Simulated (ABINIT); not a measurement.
Worked example: self-consistent single point of MoSi2 (I4mm, 3 atoms in the cell) in ABINIT

Method of the run: PBE, PAW (JTH v2.0 PBE PAW) (plane waves; ABINIT).

The input file:

```
# MoSi2, JTH v2.0 PBE PAW
pp_dirpath "./"
pseudos "Si.GGA_PBE-JTH.xml, Mo.GGA_PBE-JTH.xml"
acell 8.5252857734 8.5252857734 8.5252857734
rprim
        -0.3539875915    0.3539875915    0.8656705898
         0.3539875915   -0.3539875915    0.8656705898
         0.3539875915    0.3539875915   -0.8656705898
natom 3
ntypat 2
znucl 14 42
typat 1 1 2
xcart
         0.0000000000   -0.0000000000    9.9099984895
         0.0000000000   -0.0000000000    4.9446597399
         0.0000000000    0.0000000000    0.0000000000
ecut 20
pawecutdg 40
pawxcdev 0
occopt 7
tsmear 0.1 eV
nband 16
kptopt 1
ngkpt 7 7 7
nshiftk 1
shiftk 0 0 0
nstep 80
tolvrs 1.0e-12
prtwf 0
prtden 0
prtvol 1
enunit 2
```

Output (repeated stretches shortened):

```
 Symmetries : space group I4 m m (#107); Bravais tI (body-center tetrag.)

 -outvars: echo values of preprocessed input variables --------
            acell      8.5252857734E+00  8.5252857734E+00  8.5252857734E+00 Bohr
             ecut      2.00000000E+01 Hartree
           enunit           2
              ixc     -101130
         kptrlatt        7    0    0      0    7    0      0    0    7
          kptrlen      4.22498353E+01
            natom           3
            nband          16
            ngfft          36      36      36
          ngfftdg          50      50      50
             nkpt          40
            nstep          80
             nsym           8
           ntypat           2
           occopt           7
        pawecutdg      4.00000000E+01 Hartree
         pawxcdev           0
            rprim     -3.5398759150E-01  3.5398759150E-01  8.6567058980E-01
                       3.5398759150E-01 -3.5398759150E-01  8.6567058980E-01
                       3.5398759150E-01  3.5398759150E-01 -8.6567058980E-01
          spgroup         107
           tolvrs      1.00000000E-12
           tsmear      3.67493254E-03 Hartree
            typat      1  1  2
           useylm           1
             xred      6.7140100002E-01  6.7140100002E-01  0.0000000000E+00
                       3.3500000002E-01  3.3500000002E-01  0.0000000000E+00
                       0.0000000000E+00  0.0000000000E+00  0.0000000000E+00
            znucl       14.00000   42.00000

== DATASET  1 ==================================================================

 Real(R)+Recip(G) space primitive vectors, cartesian coordinates (Bohr,Bohr^-1):
 R(1)= -3.0178454  3.0178454  7.3800892  G(1)=  0.0000000  0.1656811  0.0677499
 R(2)=  3.0178454 -3.0178454  7.3800892  G(2)=  0.1656811  0.0000000  0.0677499
 R(3)=  3.0178454  3.0178454 -7.3800892  G(3)=  0.1656811  0.1656811  0.0000000
 Unit cell volume ucvol=  2.6885342E+02 bohr^3
 Angles (23,13,12)=  1.38537182E+02  1.38537182E+02  6.00812675E+01 degrees

 Coarse grid specifications (used for wave-functions):

 getcut: wavevector=  0.0000  0.0000  0.0000  ngfft=  36  36  36
         ecut(hartree)=     20.000   => boxcut(ratio)=   2.10078

 Fine grid specifications (used for densities):

 getcut: wavevector=  0.0000  0.0000  0.0000  ngfft=  50  50  50
         ecut(hartree)=     40.000   => boxcut(ratio)=   2.06061

   8.17777348E+02                                ecore*ucvol(ha*bohr**3)

_setup2: Arith. and geom. avg. npw (full set) are    1147.933    1147.908

--- !BeginCycle
solver: {iscf: 17, nstep: 80, nline: 4, wfoptalg: 10, }
tolerances: {tolvrs: 1.00E-12, }
...

     iter   Etot(hartree)      deltaE(h)  residm     nres2
 ETOT  1  -76.488633571470    -7.649E+01 1.242E+00 1.672E+01
 ETOT  2  -76.872667503775    -3.840E-01 6.399E-02 2.437E+00
 ETOT  3  -76.870546794139     2.121E-03 3.489E-02 5.525E-01
 ETOT  4  -76.870507567161     3.923E-05 5.419E-03 8.594E-02
 ETOT  5  -76.870851302355    -3.437E-04 3.571E-03 6.087E-03
 ETOT  6  -76.871032592647    -1.813E-04 2.415E-03 7.881E-03
   [... 43 lines left out ...]
 ETOT 50  -76.871152011678     0.000E+00 7.531E-06 4.155E-11
 ETOT 51  -76.871152011678    -7.105E-14 8.797E-06 3.961E-11
 ETOT 52  -76.871152011678     2.132E-13 7.044E-06 3.838E-11
 ETOT 53  -76.871152011679    -4.263E-13 8.252E-06 3.292E-11
 ETOT 54  -76.871152011678     1.847E-13 6.547E-06 5.845E-13

 At SCF step   54       nres2   =  5.85E-13 < tolvrs=  1.00E-12 =>converged.

 Cartesian components of stress tensor (hartree/bohr^3)
  sigma(1 1)= -1.47756862E-04  sigma(3 2)=  0.00000000E+00
  sigma(2 2)= -1.47756862E-04  sigma(3 1)=  0.00000000E+00
  sigma(3 3)= -1.78340991E-04  sigma(2 1)=  0.00000000E+00

 ----iterations are completed or convergence reached----

 reduced coordinates (array xred) for    3 atoms
       0.671401000023      0.671401000023      0.000000000000
       0.335000000016      0.335000000016      0.000000000000
       0.000000000000      0.000000000000      0.000000000000
 cartesian forces (eV/Angstrom) at end:
    1      0.00000000000000     0.00000000000000    -0.64405026662770
    2     -0.00000000000000    -0.00000000000000     0.29331497511865
    3     -0.00000000000000    -0.00000000000000     0.35073529150905
 frms,max,avg= 2.6328051E-01 6.4405027E-01   0.000E+00  0.000E+00  9.212E-07 e/A
 length scales=  8.525285773400  8.525285773400  8.525285773400 bohr
              =  4.511386928000  4.511386928000  4.511386928000 angstroms
 Fermi (or HOMO) energy (hartree) =   0.45197   Average Vxc (hartree)=  -0.45116
 Eigenvalues (hartree) for nkpt=  40  k points:
 kpt#   1, nband= 16, wtk=  0.00292, kpt=  0.0000  0.0000  0.0000 (reduced coord)
  -1.77870   -0.82948   -0.82535   -0.82535   -0.04550    0.21945    0.32778    0.34206
   0.35254    0.35254    0.46911    0.56601    0.56689    0.58986    0.58986    0.60614
      occupation numbers for kpt#   1
   2.00000    2.00000    2.00000    2.00000    2.00000    2.00000    2.00000    2.00000
   2.00000    2.00000    0.00000    0.00000    0.00000    0.00000    0.00000    0.00000
 prteigrs : prtvol=0 or 1, do not print more k-points.

 Fermi (or HOMO) energy (eV) =  12.29871   Average Vxc (eV)= -12.27677
 Eigenvalues (   eV  ) for nkpt=  40  k points:
 kpt#   1, nband= 16, wtk=  0.00292, kpt=  0.0000  0.0000  0.0000 (reduced coord)
 -48.40091  -22.57131  -22.45893  -22.45893   -1.23810    5.97153    8.91923    9.30789
   9.59321    9.59321   12.76525   15.40188   15.42579   16.05089   16.05089   16.49403
 prteigrs : prtvol=0 or 1, do not print more k-points.

--- !EnergyTerms
comment             : Components of total free energy in Hartree
kinetic             :  1.30655072184676E+01
hartree             :  1.63620975516202E+01
xc                  : -8.81253775242098E+00
Ewald energy        : -6.29976458220306E+01
psp_core            :  3.04172192102277E+00
local_psp           : -4.96769824559304E+01
spherical_terms     :  1.21467451309432E+01
internal            : -7.68710942083282E+01
'-kT*entropy'       : -5.77803791828875E-05
total_energy        : -7.68711519887074E+01
total_energy_eV     : -2.09177042452512E+03
...

-Cartesian components of stress tensor (GPa)         [Pressure=  4.6471E+00 GPa]
- sigma(1 1)= -4.34715622E+00  sigma(3 2)=  0.00000000E+00
- sigma(2 2)= -4.34715622E+00  sigma(3 1)=  0.00000000E+00
- sigma(3 3)= -5.24697221E+00  sigma(2 1)=  0.00000000E+00

 Calculation completed.
```

The run converged in 54 iterations.

The starting cell has typed, rounded lattice constants, without a prior relaxation at this level. Its lattice was rescaled by up to half a per cent. One atom was moved a little off its site on purpose. Spin polarisation is off. With a pressure of about 5 GPa the cell is away from its equilibrium volume at this level.

Cost on one core of a shared machine: roughly 8 min.
